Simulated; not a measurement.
SiH3 on the 1x1 (10-10) surface of wurtzite AlN (cut with top plane Al + N), one in a 2x1 cell, started at the site 'hollow Al'

Calculation: PBE (plane waves to 420 eV, PAW).

Slab: 36 atoms, 8.9 Å thick at the start under the adsorbate (thin: gaps and levels are the slab's own); k 3x4x1, smearing 0.01 eV, dipole-corrected; 16 atoms held, the rest relaxed; no symmetry held; spin-polarised, ending with about 0.8 μB a cell (a fractional value set by how the bands fill on this coarse k-mesh, not a converged moment); orders that need a larger cell were not tried, no spin-orbit, no U, no dispersion correction. At the end its Si is bonded to one surface N, with the nearest Al well beyond a Si–Al bond length. In PBE it is, or lies within 0.03 eV of, the lowest of the starts that converged.

```
Item                                                                                                                            Value
--------------------------------------------------------------------------------------  ---------------------------------------------
adsorption energy against SiH4(g) − ½ H2(g)                                                                                  -0.18 eV
change of the step from the bottom to the top vacuum level, against the clean slab                                            0.35 eV
energy released by relaxation                                                                                                 2.72 eV
height of the binding atom over the mean of the host atoms within 0.3 Å of the top one                                        1.844 Å
magnetic moment of the cell                                                                                                   0.83 μB
nearest host atoms of the binding atom                                                        N at 1.79 Å, Al at 2.90 Å, Al at 3.02 Å
largest move of a host atom                                                                                                    0.34 Å
note                                                                                    the adsorbate left its starting site by 1.1 Å
cost                                                                                                     very roughly 30 core-minutes
```

A negative adsorption energy means that the adsorbate is more stable on the surface than in its reference.
